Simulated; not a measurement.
## A short convergence ladder for CdI2 (P3m1, 3 atoms in the cell)

```
CdI2
1.0
    2.13060    -3.69031     0.00000
    2.13060     3.69031     0.00000
    0.00000     0.00000     6.89430
Cd I
1 2
Cartesian
  0.00000   0.00000   0.05000
  2.13060   1.23010   1.71668
  2.13060  -1.23010   5.17762
```

Base method: PBE (plane waves, PAW).

Base settings: basis.ecutwfc = 420 eV; kpoints.mp_grid.grid = 7 7 4; hamiltonian.xc = pbe; hamiltonian.pseudopotentials = {kind: paw} (the program's default PAW files); scf.occupations.method = fermi_dirac; scf.occupations.width = 0.01 eV.

**The width of Fermi-Dirac smearing**

The mesh stays at the base's, so the ladder's end is converged at best in this setting alone.

Only quantities that move along the ladder and can be compared are tabulated.

| scf.occupations.width | free energy less the last step's (meV/atom) | pressure (GPa) | largest difference of a force vector from the last step's (eV/Å) |
|---|---|---|---|
| 1 eV | -415.43 | 4.21 | 0.582 |
| 0.5 eV | -37.02 | 1.89 | 0.125 |
| 0.2 eV | -0.16 | 1.42 | 0.002 |
| 0.1 eV | 0.00 | 1.42 | 0.000 |
| 0.02 eV | 0.00 | 1.42 | 0.000 |

Widest scf.occupations.width that holds the pressure within 0.2 GPa of the last step, with all finer ones: 0.2 eV; the step before is off by 0.48 GPa.

Widest scf.occupations.width that holds the free energy within 1 meV/atom of the last step, with all finer ones: 0.2 eV; the step before is off by 37 meV/atom.

Widest scf.occupations.width that holds the forces within 0.01 eV/Å of the last step, with all finer ones: 0.2 eV; the step before is off by 0.13 eV/Å.

On the base run: the starting cell has typed, rounded lattice constants, without a prior relaxation at this level. Its lattice was rescaled by up to half a per cent. One atom was moved a little off its site on purpose. The program's pressure includes its estimate of the finite-basis (Pulay) stress.

Keys are those of the program.
